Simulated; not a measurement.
Subject: the formation energy of WC2 (P6₃/mmc) from the elements. Reaction: 2 C (graphite) + W (bcc) → WC2 (P6₃/mmc). The sign is products less reactants. The value is per atom of the solid.

WC2 (P6₃/mmc), 6 atoms in the cell; this is a structure built by hand that this text hasn't matched to a measured one; spin state with PBE: run without spin, k-point mesh 18×18×4 on the run's own vectors.
```yaml
crystal:
  lattice:
    - [3.25546, 0.00000, 0.00000]
    - [-1.62773, 2.81932, 0.00000]
    - [0.00000, 0.00000, 9.07816]
  atoms:
    - { symbol: W, position: [0.33333, 0.66667, 0.25000] }
    - { symbol: W, position: [0.66667, 0.33333, 0.75000] }
    - { symbol: C, position: [0.33333, 0.66667, 0.84433] }
    - { symbol: C, position: [0.66667, 0.33333, 0.34433] }
    - { symbol: C, position: [0.66667, 0.33333, 0.15567] }
    - { symbol: C, position: [0.33333, 0.66667, 0.65567] }
```

C (graphite, P6₃/mmc), 4 atoms in the cell, k-point mesh 18×18×6 on the run's own vectors. Conventional cell: a = 2.465 Å, b = 2.465 Å, c = 6.741 Å, α = 90.00°, β = 90.00°, γ = 120.00°.

W (bcc, Im-3m), 1 atom in the cell; spin state with PBE: run without spin, k-point mesh 26×26×26 on the run's own vectors. Conventional cell: a = 3.1594 Å, b = 3.1594 Å, c = 3.1594 Å, α = 90.00°, β = 90.00°, γ = 90.00°.

All numbers come from an electronic-structure code, plane waves with PAW, its PAW set soft_1, cutoff 420 eV, 500 eV for r2SCAN. The structures are at rest with PBE+D3(BJ); other levels are single points on them. HSE06 runs on coarser k-point meshes, mended by the PBE difference between the two meshes. Some cells are metallic or hold partly filled levels, where a hybrid on a coarse mesh is less sure. Neutral cells; Fermi-Dirac smearing of at most 0.10 eV in the solids, energies taken to zero width. The lattices are those relaxed with PBE+D3(BJ), so at other levels the solids can be strained, which adds to the spread. A dispersion term (D3(BJ), or D4 for r2SCAN) was computed beside these levels and is taken off wherever the name lacks it. Nuclei at rest; no vibrational terms. The structures are the rest points that the relaxations reached, not proven lowest. Spin-orbit coupling is left out.

Task: Estimate the value that r2SCAN returns for this input.

Result: 1.28 eV/atom, for 2 C (graphite) + W (bcc) → WC2 (P6₃/mmc).

Task: List the value at the remaining levels and say how far they part.

Result: 
```tsv
Level	value (eV/atom)	less r2SCAN
PBE	1.30	0.02
r2SCAN+D4	1.31	0.03
HSE06	1.41	0.13
```

The levels span 0.13 eV/atom, from r2SCAN (1.28) to HSE06 (1.41).
